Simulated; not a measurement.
## Fermi-surface data of HfN (P6_3/mmc)

```yaml
crystal:
  lattice:
    - [3.12730, 0.00000, 0.00000]
    - [-1.56365, 2.70832, 0.00000]
    - [0.00000, 0.00000, 5.39302]
  atoms:
    - { symbol: Hf, position: [0.66667, 0.33333, 0.75000] }
    - { symbol: Hf, position: [0.33333, 0.66667, 0.25000] }
    - { symbol: N, position: [0.00000, 0.00000, 0.00000] }
    - { symbol: N, position: [0.00000, 0.00000, 0.50000] }
```

All values below come from PBEsol, rigid bands (plane waves, PAW, scalar-relativistic). Cell: cell and atoms relaxed with PBEsol.

The density of states at the Fermi level is 0.933 states/(eV·cell), both spins. The bare Sommerfeld coefficient is 0.55 mJ/(mol of atoms·K²), the drude plasma energy is 3.8 (x), 3.8 (y), 7.8 (z) eV and the root-mean-square Fermi velocity comes out as 7.5e5 m/s. The resistivity times τ is 34 (x), 34 (y), 8.1 (z) ×10⁻²² Ω·m·s.

A metal at this level (no band gap); rigid bands, thermally averaged at 300 K, both spins. Spin-orbit coupling is left out, which matters with elements this heavy. τ is one relaxation time for all states.

HfN (P6_3/mmc) is not the form stable at room temperature and pressure; it is a metastable, high-pressure, high- or low-temperature or hypothetical form.
